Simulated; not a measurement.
A structure of Ag-slab on TiN(111), Ti-ended-slab (a run towards one local minimum of the spacing) (facing Ag atop Ti, held by symmetry; layers strained to one cell) off equilibrium:

```xyz
11
Lattice="2.9584 0.0000 0.0000 -1.4792 2.5620 0.0000 0.0000 0.0000 35.1040" Properties=species:S:1:pos:R:3 pbc="T T T"
Ti     0.0000     1.7080     9.0000
N      1.4792     0.8540    10.2182
Ti     0.0000     0.0000    11.4364
N      0.0000     1.7080    12.6546
Ti     1.4792     0.8540    13.8728
N      0.0000     0.0000    15.0910
Ti     0.0000     1.7080    16.3092
Ag     0.0000     1.7080    19.0542
Ag     0.0000     0.0000    21.4040
Ag     1.4792     0.8540    23.7538
Ag     0.0000     1.7080    26.1036
```

These are PBE+D3(BJ) (plane waves to 420 eV, PAW) values and carry that method's errors. Spin–orbit coupling is left out; the runs are not spin-polarised. Its k-point mesh 18×18×1, Fermi–Dirac width 0.05 eV. A dipole correction is on.

Question: What forces act on the atoms (eV/Å, in the order given)?

Answer: 
```csv
atom,Fx,Fy,Fz
Ti1,0.000,0.000,1.210
N2,0.000,0.000,-0.707
Ti3,0.000,0.000,-1.030
N4,0.000,0.000,0.021
Ti5,0.000,0.000,1.007
N6,0.000,0.000,0.768
Ti7,0.000,0.000,-0.886
Ag8,0.000,0.000,-0.300
Ag9,0.000,0.000,0.114
Ag10,0.000,0.000,-0.067
Ag11,0.000,0.000,-0.129
```
